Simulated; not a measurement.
Response to strain in P-6m2 Ti2InB2

The reference is Ti$_{2}$InB$_{2}$ (space group P-6m2, No. 187; a = 3.082 Å, c = 7.936 Å; a known layered boride, relaxed here). Axes: x lies along a and z along c of the hexagonal cell.

Strains are applied to the cell and any free atomic positions relax; under biaxial strain the out-of-plane vector relaxes too; under stress the whole cell relaxes.

All numbers come from PBE, without spin-orbit coupling.

Notes on the quantities. energy relative to the base: free energy F; pressure: mean of the normal stresses, compression positive.

```csv
change,energy relative to the base,shortest interatomic distance,space group,pressure
base,0 meV/atom,1.779 Å,P-6m2 (No. 187),0.0 GPa
"biaxial strain −2.47 %, plane normal [001], relaxed out of plane",–,___,P-6m2 (No. 187),7.1 GPa
"biaxial strain +1.81 %, plane normal [001], relaxed out of plane",–,1.812 Å,P-6m2 (No. 187),-4.3 GPa
isotropic strain +2.42 %,+29 meV/atom,1.822 Å,P-6m2 (No. 187),-9.0 GPa
uniaxial strain ε_xx = −3.01 %,+14 meV/atom,1.741 Å,Amm2 (No. 38),5.2 GPa
uniaxial strain ε_zz = −0.63 %,+0.4 meV/atom,1.779 Å,P-6m2 (No. 187),0.8 GPa
uniaxial strain ε_zz = −0.61 %,+0.4 meV/atom,1.779 Å,P-6m2 (No. 187),0.8 GPa
"uniaxial stress, 3 GPa compression along z",+1.4 meV/atom,___,P-6m2 (No. 187),–
tensor shear ε_xz = −1.30 %,+2.5 meV/atom,1.779 Å,C2 (No. 5),0.1 GPa
"uniaxial stress, 0.5 GPa compression along z",0.0 meV/atom,1.780 Å,P-6m2 (No. 187),–
```

Task: Some entries are withheld; estimate them.

Result: 
- biaxial strain −2.47 %, plane normal [001], relaxed out of plane, shortest interatomic distance: 1.735 Å
- uniaxial stress, 3 GPa compression along z, shortest interatomic distance: 1.782 Å

Without a gap, meshes like the base's 17×17×6 leave anisotropic stresses uncertain by several tenths of a GPa, and small strain energies with them. Beyond what the load breaks, stability against distortions was not tested. The final runs are not spin-polarised. An odd electron count without spin: Ti2InB2.
